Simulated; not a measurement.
**O on the (100) surface of silicon (2x1 dimers with F on every atom; a constructed slab, bottom: monofluoride dimers), one in a cell of 60 Å², started at the site 'hollow F-F-F-F over Si at depth 4.2 Å'**

Calculation: PBE (plane waves to 420 eV, PAW).

Set-up: 41 atoms, 12.3 Å thick at the start with caps and adatoms under the adsorbate (thin: gaps and levels are the slab's own); mesh 3x3x1; 0.01 eV smearing; dipole correction on; 20 atoms held, the rest relaxed; symmetry of the start imposed; spin-polarised, no spin-orbit, no U, no dispersion correction. The starting moment vanished. At the end it is bonded to 2 Si. In PBE this state lies 2.76 eV over the lowest of the starts that converged ('bridge F-F (span 3.6 Å)', where the adsorbate ended below the top plane of the host).

```
Property                                                                                                                                     Result
----------------------------------------------------------------------------------------------------  ---------------------------------------------
energy of the end state, in which the adsorbate broke or entered a bond of the host, against ½ O2(g)                                       -1.47 eV
change of the step from the bottom to the top vacuum level, against the clean slab                                                         0.073 eV
energy released by relaxation                                                                                                               2.90 eV
height of the binding atom over the mean of the host atoms within 0.3 Å of the top one                                                     -0.078 Å
magnetic moment of the cell                                                                                                                 0.00 μB
largest move of a host atom                                                                                                                  0.87 Å
note                                                                                                  the adsorbate left its starting site by 0.6 Å
```

A negative adsorption energy means that the adsorbate is more stable on the surface than in its reference.
